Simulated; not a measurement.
Consider this model of amorphous carbon (C128).

```
C
1.0
   10.55888     0.19133    -0.02852
    0.19109    10.30773     0.13090
   -0.02837     0.13116    10.28186
C
128
Direct
  0.21726   0.45542   0.12491
  0.64827   0.34216   0.46812
  0.79052   0.94354   0.36810
  0.05181   0.68530   0.50010
  0.38366   0.02224   0.79074
  0.27558   0.89116   0.17862
  0.31428   0.21984   0.37989
  0.47873   0.51354   0.46486
  0.81043   0.17159   0.44231
  0.54333   0.40448   0.52814
  0.98390   0.56828   0.42263
  0.38191   0.83336   0.11919
  0.82664   0.70928   0.33291
  0.83160   0.83871   0.28335
  0.26879   0.43411   0.90380
  0.32877   0.36854   0.80115
  0.93044   0.07849   0.67970
  0.47637   0.16034   0.23951
  0.74371   0.97348   0.10139
  0.96116   0.20043   0.25285
  0.04826   0.64606   0.05849
  0.79432   0.38015   0.82372
  0.81990   0.78933   0.71438
  0.60388   0.78032   0.74378
  0.97468   0.77457   0.54770
  0.88777   0.98851   0.57634
  0.88885   0.33917   0.04258
  0.61196   0.29378   0.72587
  0.83744   0.45020   0.10443
  0.34468   0.54784   0.65513
  0.71186   0.66620   0.09404
  0.56736   0.94249   0.42563
  0.21685   0.40146   0.25850
  0.20630   0.98967   0.10177
  0.47342   0.74329   0.17968
  0.44821   0.00905   0.43756
  0.59021   0.47543   0.27009
  0.29906   0.38695   0.02848
  0.65555   0.00869   0.20201
  0.08523   0.88223   0.75050
  0.04828   0.16452   0.05033
  0.24317   0.01167   0.96930
  0.86412   0.56980   0.50507
  0.00914   0.28495   0.83312
  0.25250   0.84927   0.31123
  0.72323   0.53560   0.08935
  0.49967   0.55338   0.33483
  0.08894   0.75298   0.82356
  0.51133   0.36785   0.65406
  0.43197   0.67272   0.28721
  0.04919   0.43688   0.46195
  0.99523   0.40120   0.59526
  0.89134   0.84974   0.60661
  0.41463   0.12058   0.36175
  0.72267   0.23636   0.52618
  0.79890   0.47897   0.71985
  0.67986   0.39458   0.34629
  0.58734   0.45839   0.90364
  0.84113   0.03186   0.46117
  0.22391   0.61656   0.67727
  0.11326   0.04741   0.39351
  0.78027   0.06078   0.86406
  0.53291   0.42618   0.03167
  0.54861   0.87665   0.65991
  0.53129   0.77364   0.97116
  0.00971   0.72262   0.93796
  0.44182   0.95753   0.67404
  0.28802   0.66073   0.46656
  0.57969   0.72647   0.09082
  0.77763   0.67080   0.45535
  0.70368   0.05245   0.98090
  0.33888   0.23051   0.79026
  0.88267   0.75045   0.94817
  0.86626   0.47063   0.23800
  0.59224   0.13040   0.02382
  0.42899   0.31847   0.05006
  0.82137   0.86479   0.14656
  0.49368   0.20063   0.96029
  0.15428   0.55947   0.04421
  0.68658   0.73887   0.53392
  0.98402   0.97999   0.78262
  0.56941   0.10360   0.16063
  0.05645   0.09731   0.27243
  0.86261   0.24409   0.33902
  0.89932   0.33993   0.90023
  0.19552   0.55215   0.91074
  0.41908   0.85721   0.98787
  0.25202   0.92001   0.54219
  0.19346   0.93310   0.40762
  0.95998   0.24290   0.11724
  0.08052   0.18642   0.91632
  0.18199   0.66702   0.55067
  0.79687   0.13250   0.74122
  0.83687   0.82706   0.84010
  0.66104   0.96645   0.33260
  0.32023   0.31116   0.27172
  0.35060   0.94821   0.91269
  0.60262   0.84912   0.52874
  0.65636   0.35279   0.83830
  0.37194   0.96490   0.55004
  0.80754   0.36817   0.31144
  0.43764   0.15836   0.84233
  0.70760   0.70685   0.67568
  0.12708   0.14422   0.50984
  0.16880   0.64111   0.80178
  0.57742   0.71466   0.85799
  0.41614   0.27293   0.18749
  0.38202   0.57864   0.52906
  0.40230   0.43425   0.71094
  0.60410   0.47222   0.12910
  0.31886   0.72689   0.35075
  0.70620   0.57560   0.73665
  0.14336   0.37367   0.38854
  0.88599   0.48752   0.61481
  0.25812   0.11584   0.75714
  0.02751   0.29718   0.68987
  0.95278   0.65949   0.14890
  0.16285   0.94004   0.65365
  0.04314   0.16586   0.63283
  0.83761   0.73633   0.08196
  0.10663   0.07247   0.14220
  0.70757   0.21076   0.66351
  0.62058   0.57855   0.84607
  0.20034   0.24939   0.44313
  0.18471   0.10496   0.88208
  0.91570   0.60054   0.27919
  0.16346   0.08740   0.64643
  0.87890   0.95781   0.85578
```

Computed with PBE-D3(BJ), scalar-relativistic without spin-orbit coupling (plane waves to 420 eV, PAW). Neutral PBE cell, which sets geometry, pressure and energy: sampling: a 2×2×2 Γ-centred mesh; Fermi-Dirac width 0.01 eV; collinear spin, started from moments on atoms. In the spin-polarised cell the level spacing at the Fermi energy can part levels of unlike spin.

A CHGNet melt-quench gave the starting glass, which DFT then relaxed. The hot cell started wider than the set density and was brought back towards it in steps. It is the lowest in DFT energy of 4 quenches. It is a model cell: composition and starting density were chosen by hand, and all elements were melted together. The geometry includes D3(BJ) dispersion. A short ab initio anneal came between quench and relaxation. Its density started from a set value of 2.80 and ended at 2.28 g/cm³. The simulated quench (nominally 430 K/ps over its main leg) is rapid and tends to freeze in more defects than a deposited or slowly cooled glass has. A cell of this size samples the disorder only roughly. Volume and shape were free in the relaxation.

Question: Give the pressure, the energy against reference phases and the spacing of the highest filled and lowest empty levels.

Answer: 
* **Pressure on a 2×2×2 Γ-centred mesh**: -0.01 GPa
* **Largest force and stress component on that mesh (the relaxation ran on one k-point at (1/4, 1/4, 1/4))**: 0.18 eV/Å and 0.2 GPa
* **Energy relative to graphite (lowest mix at this level among the phases computed, not always the ambient ones)**: 0.575 eV/atom
* **Level spacing at the Fermi energy on a 2×2×2 Γ-centred mesh (PBE)**: within the smearing (under twice its width)
* **Net moment**: 0.55 μB on the 2×2×2 mesh, but about zero with the zone centre alone, so it depends on the k-mesh (unpaired spins of both signs, a broken-symmetry state)

Question: At PBE and the zone centre, how localised are the states just below and above the Fermi level (participation number: the atoms over which a state spreads)?

Answer: The highest filled state is spread over 47.4 atoms' worth, largest on C22, with weights by element (charge in smoothed Voronoi cells) C 1.00. The lowest empty state is spread over 46.7 atoms' worth, largest on C33, with weights by element (charge in smoothed Voronoi cells) C 1.00.

The levels at the Fermi energy are partly filled. A closed spacing in one fast-quenched cell at PBE doesn't show the material to be a metal.

Cut-offs for bonds: C-C 1.78 Å.

A PBE run started with 1 μB on atoms that lack a bond or may hold spare charge kept moments and lay lower, so the cell was relaxed again with them.
